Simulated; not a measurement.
# PbO2: response to strain

The parent structure is PbO$_{2}$ in the rutile structure (space group P4_2/mnm, No. 136; a = 5.082 Å, c = 3.444 Å).

Strains are applied to the cell and any free atomic positions relax.

Computed with an electronic-structure code, PBE, PAW, cutoff 420 eV, spin-orbit coupling left out.

Notes on the quantities. pressure: mean of the normal stresses, compression positive.

```tsv
isotropic strain (%)	pressure (GPa)
-3	13.7
-2.4	10.4
-1.8	7.4
-1.2	4.7
-0.6	?
0	0.0
```

Question: Fit P = P₀ − Bδ + Cδ² with δ = (1 + ε)³ − 1 to the rows shown and predict the withheld row.

Answer: Least squares on the printed values gives P₀ = 0.0 GPa, B = 114 GPa (at held cell shape), C = 494 GPa (largest residual 0.0 GPa); this predicts 2.2 GPa, and the run gives 2.2 GPa, in agreement.

Whether these cells are dynamically stable was not tested. The final runs are not spin-polarised.
